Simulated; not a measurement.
AlN (model structure, started from the GeS type, Fm-3m, No. 225, 8 atoms in the cell; like a known high-pressure phase) was calculated with PBEsol (plane waves, PAW).

Run with plane-wave cutoff 500 eV, 6×14×12 k mesh (along the axes of the cell as run), Fermi–Dirac smearing 0.05 eV, scalar-relativistic PAW data made under PBE.

Cell (relaxed at this level):

```cif
data_Al4N4
_chemical_formula_sum 'Al4 N4'
_space_group_name_H-M_alt 'Fm-3m'
_space_group_IT_number 225
_space_group_name_Hall '-F 4 2 3'
_cell_length_a 4.04529
_cell_length_b 4.04529
_cell_length_c 4.04529
_cell_angle_alpha 90.000
_cell_angle_beta 90.000
_cell_angle_gamma 90.000
loop_
_atom_site_label
_atom_site_type_symbol
_atom_site_symmetry_multiplicity
_atom_site_Wyckoff_symbol
_atom_site_fract_x
_atom_site_fract_y
_atom_site_fract_z
_atom_site_occupancy
Al1 Al 4 b 0.50000 0.50000 0.50000 1
N1 N 4 a 0.00000 0.00000 0.00000 1
```

**Question.** Predict the band gap.

**Answer.** 
- band gap = 4.55 eV (on the SCF k mesh)

Static lattice: no zero-point or thermal effects.

Cost on a shared machine: roughly 5 core-minutes.

A model structure was made by putting elements into a prototype or built by hand; it is no filed structure, need not be a known phase, and can be a saddle point held by its symmetry.

The program is a code for electronic structure.
